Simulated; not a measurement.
We consider antifluorite Rb2S, described by LDA (PAW).

Settings: plane-wave cutoff 520 eV, 8×8×8 k mesh, Fermi–Dirac smearing 0.01 eV, scalar-relativistic PAW data made under PBE.

The cell is scaled about its equilibrium volume:

```csv
V (Å³/atom),P (GPa),direct gap at Γ (eV),smallest gap on the k mesh (eV)
33.350,1.48,2.657,2.018
34.060,0.93,2.578,1.979
34.770,0.44,2.503,1.940
35.479,0.00,2.431,1.902
36.189,-0.39,2.363,1.865
36.898,-0.75,2.297,1.828
37.608,-1.06,2.234,1.793
```

The fundamental gap (1.90 eV at the equilibrium volume, with added k points) lies elsewhere than Γ–Γ.

Spin–orbit coupling is not included.
